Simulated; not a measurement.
A periodic model of molten In24O39Y2: The frame is taken from the liquid, at a set temperature of 2400 K (mean kinetic temperature of the stretch 2330 K), run with the CHGNet potential and a short-range wall. O atoms were pushed apart under 1.9 Å during the dynamics, to hinder bonds among them. The volume is set by the preparation, not predicted. It is a model cell: composition and starting density were chosen by hand, and all elements were melted together. Levels lie close to the Fermi energy in this frame, and no moments were tried. The stretch lasted under a few ps.

```
In24Y2O39
1.0
    9.74255     0.00000     0.00000
    0.00000     9.74255     0.00000
    0.00000     0.00000     9.74255
In O Y
24 39 2
Direct
  0.55567   0.41519   0.02124
  0.08962   0.36626   0.56176
  0.63814   0.50994   0.38583
  0.68424   0.98156   0.82125
  0.92266   0.93689   0.16261
  0.18474   0.37779   0.92153
  0.60385   0.11428   0.20297
  0.85441   0.29511   0.90238
  0.94170   0.54415   0.09059
  0.21388   0.01498   0.33521
  0.34929   0.07990   0.03117
  0.44349   0.45894   0.64473
  0.02967   0.06273   0.78395
  0.33298   0.68344   0.37815
  0.27063   0.34722   0.25585
  0.29029   0.11190   0.62066
  0.94078   0.64988   0.37244
  0.18436   0.79177   0.02702
  0.77580   0.56917   0.74757
  0.94070   0.28319   0.30307
  0.63169   0.85404   0.48295
  0.43163   0.82840   0.76976
  0.55199   0.72752   0.10967
  0.64943   0.16790   0.58160
  0.45079   0.90826   0.99517
  0.87539   0.04588   0.34936
  0.25951   0.41324   0.72658
  0.25505   0.14288   0.82638
  0.59801   0.02435   0.40212
  0.54519   0.17169   0.00772
  0.89885   0.54890   0.90583
  0.53859   0.68613   0.32392
  0.79665   0.31869   0.14053
  0.75766   0.32883   0.43589
  0.93183   0.53833   0.58149
  0.13015   0.83073   0.43325
  0.11796   0.00129   0.09073
  0.42285   0.26685   0.55225
  0.16673   0.23055   0.42039
  0.25996   0.71326   0.83554
  0.15420   0.55897   0.03236
  0.48599   0.58686   0.92658
  0.01954   0.74488   0.17133
  0.09063   0.05695   0.60101
  0.33209   0.76406   0.18275
  0.60132   0.60013   0.57824
  0.12970   0.49720   0.39002
  0.80732   0.76013   0.47608
  0.68482   0.93120   0.14261
  0.32622   0.30085   0.05745
  0.86358   0.06310   0.95144
  0.03573   0.32644   0.79083
  0.03224   0.85212   0.79847
  0.44046   0.46274   0.25993
  0.67392   0.37551   0.82854
  0.05671   0.31348   0.11595
  0.71404   0.58293   0.12796
  0.39837   0.05593   0.23662
  0.49379   0.04221   0.68233
  0.68661   0.77909   0.75967
  0.81414   0.08939   0.70159
  0.83350   0.48186   0.28935
  0.33679   0.66573   0.60311
  0.92393   0.91734   0.55917
  0.09798   0.66139   0.72661
```

The numbers are results of PBE, scalar-relativistic without spin-orbit coupling (plane waves to 420 eV, PAW), not measurements. Sampling: the zone centre alone; Fermi-Dirac width 0.1 eV; no spin polarisation. One k-point is coarse where levels lie close to the Fermi energy, as here: forces can move by some tenths of an eV/Å on a denser mesh.

Problem. What static pressure (without the ions' kinetic part) does the frame have on this sampling and cutoff?

Solution. 4.00 GPa

Problem. Give the DFT forces beside those of the CHGNet potential, and the mean absolute difference of the components.

Solution. 
| atom | Fx | Fy | Fz | Fx CHGNet | Fy CHGNet | Fz CHGNet |
|---|---|---|---|---|---|---|
| In1 | 0.04 | -1.42 | 0.78 | 0.10 | -1.26 | 0.93 |
| In2 | -0.28 | 1.78 | 2.23 | -0.23 | 1.81 | 2.08 |
| In3 | -0.16 | -1.53 | -1.07 | -0.08 | -1.53 | -1.10 |
| In4 | -0.15 | 0.01 | 4.44 | -0.35 | 0.11 | 4.08 |
| In5 | -2.50 | 1.40 | -0.67 | -2.35 | 1.47 | -0.63 |
| In6 | 1.33 | -0.08 | 1.42 | 1.23 | -0.22 | 1.62 |
| In7 | 1.63 | -0.05 | 0.40 | 1.40 | 0.11 | 0.16 |
| In8 | -0.32 | -1.11 | 2.18 | -0.41 | -0.85 | 2.41 |
| In9 | 0.94 | -0.24 | 4.01 | 0.62 | -0.72 | 4.38 |
| In10 | -0.85 | -1.19 | -0.93 | -0.42 | -1.24 | -0.79 |
| In11 | -2.09 | 2.01 | -1.83 | -1.80 | 1.58 | -1.53 |
| In12 | 0.17 | 1.57 | 0.48 | 0.16 | 1.44 | 0.49 |
| In13 | 0.00 | 1.90 | 7.51 | 0.23 | 1.51 | 6.96 |
| In14 | -1.91 | -0.76 | 0.49 | -1.93 | -0.63 | 0.68 |
| In15 | -1.37 | 0.71 | 0.31 | -1.54 | 0.68 | -0.05 |
| In16 | 2.24 | 1.43 | 0.61 | 1.86 | 1.33 | 0.36 |
| In17 | 3.47 | -1.54 | -0.28 | 2.95 | -1.64 | -0.04 |
| In18 | 0.86 | -1.34 | 0.59 | 0.89 | -0.99 | 0.15 |
| In19 | -2.83 | 0.37 | -2.06 | -2.65 | 0.28 | -2.15 |
| In20 | -1.26 | -1.48 | -0.54 | -1.51 | -1.25 | -0.55 |
| In21 | -2.79 | -3.98 | -0.09 | -2.67 | -3.53 | -0.05 |
| In22 | -0.15 | -1.91 | 0.82 | -0.21 | -1.62 | 0.82 |
| In23 | -0.80 | 1.58 | -0.68 | -0.71 | 1.14 | -0.98 |
| In24 | -0.97 | 2.36 | -2.94 | -1.10 | 2.07 | -3.00 |
| O25 | 0.84 | -2.75 | -3.07 | 0.90 | -2.53 | -2.99 |
| O26 | 1.59 | 0.30 | 0.21 | 1.82 | 0.20 | 0.35 |
| O27 | -0.83 | 0.96 | -1.33 | -0.87 | 1.08 | -1.27 |
| O28 | -1.12 | -1.30 | 1.11 | -1.14 | -0.99 | 1.17 |
| O29 | -0.31 | 3.50 | 0.89 | -0.25 | 3.45 | 1.04 |
| O30 | 1.60 | 1.46 | -0.40 | 1.66 | 1.54 | -0.55 |
| O31 | 0.22 | 0.08 | -4.34 | 0.20 | 0.26 | -4.42 |
| O32 | 1.53 | 2.56 | 1.62 | 1.58 | 2.41 | 1.43 |
| O33 | -1.40 | -1.77 | -2.49 | -1.61 | -2.01 | -2.68 |
| O34 | -1.43 | -2.36 | 2.21 | -1.35 | -2.40 | 2.39 |
| O35 | 0.78 | 0.41 | 1.13 | 0.66 | 0.24 | 1.06 |
| O36 | -0.39 | 0.17 | 0.32 | -0.38 | 0.30 | 0.10 |
| O37 | 1.49 | -0.34 | 0.65 | 1.37 | -0.46 | 0.79 |
| O38 | 1.67 | 0.13 | -0.57 | 1.55 | 0.08 | -0.67 |
| O39 | 0.37 | -1.46 | -1.75 | 0.33 | -1.44 | -1.70 |
| O40 | 2.00 | 1.81 | 1.85 | 2.08 | 1.79 | 1.92 |
| O41 | -0.32 | 0.38 | -0.30 | -0.47 | 0.50 | -0.35 |
| O42 | 0.42 | 0.84 | 0.29 | 0.57 | 0.62 | 0.32 |
| O43 | -1.85 | -0.41 | 0.71 | -1.68 | -0.46 | 0.63 |
| O44 | 0.82 | 0.20 | -3.68 | 0.59 | 0.19 | -3.67 |
| O45 | -0.34 | 0.13 | 0.18 | -0.21 | 0.11 | 0.28 |
| O46 | 0.57 | -1.50 | 1.12 | 0.69 | -1.54 | 1.00 |
| O47 | 0.41 | 0.66 | -0.60 | 0.49 | 0.58 | -0.60 |
| O48 | 0.55 | -0.04 | 0.18 | 0.35 | -0.23 | -0.12 |
| O49 | 1.60 | -1.99 | -0.44 | 1.70 | -2.00 | -0.46 |
| O50 | 0.60 | 0.00 | -0.19 | 0.85 | 0.16 | -0.12 |
| O51 | 0.29 | 0.43 | -0.32 | 0.19 | 0.48 | -0.34 |
| O52 | -2.67 | -1.83 | -1.62 | -2.65 | -1.49 | -1.44 |
| O53 | -1.25 | -0.51 | -1.23 | -1.09 | -0.45 | -0.97 |
| O54 | 1.39 | -0.17 | 0.57 | 1.04 | -0.28 | 0.44 |
| O55 | -0.22 | 0.40 | -1.06 | -0.02 | 0.35 | -0.99 |
| O56 | 0.00 | 0.39 | 0.88 | 0.14 | 0.43 | 1.03 |
| O57 | -1.15 | 0.17 | -1.21 | -1.16 | 0.44 | -1.18 |
| O58 | -1.63 | 0.78 | 1.15 | -2.01 | 0.73 | 1.32 |
| O59 | 0.83 | -2.26 | 0.70 | 1.32 | -2.05 | 0.92 |
| O60 | -0.64 | 0.87 | -0.52 | -0.49 | 0.82 | -0.19 |
| O61 | 0.22 | 0.23 | -2.72 | 0.33 | 0.26 | -2.74 |
| O62 | 2.02 | 2.56 | 0.44 | 2.91 | 2.65 | 0.51 |
| O63 | -0.19 | 0.61 | -1.29 | -0.58 | 0.58 | -1.22 |
| Y64 | 1.49 | 1.61 | -1.56 | 1.24 | 1.51 | -1.26 |
| Y65 | 0.19 | -1.41 | -0.67 | -0.09 | -1.49 | -1.04 |
(forces in eV/Å)
Mean absolute difference 0.155 eV/Å against an r.m.s. DFT component of 1.55 eV/Å.
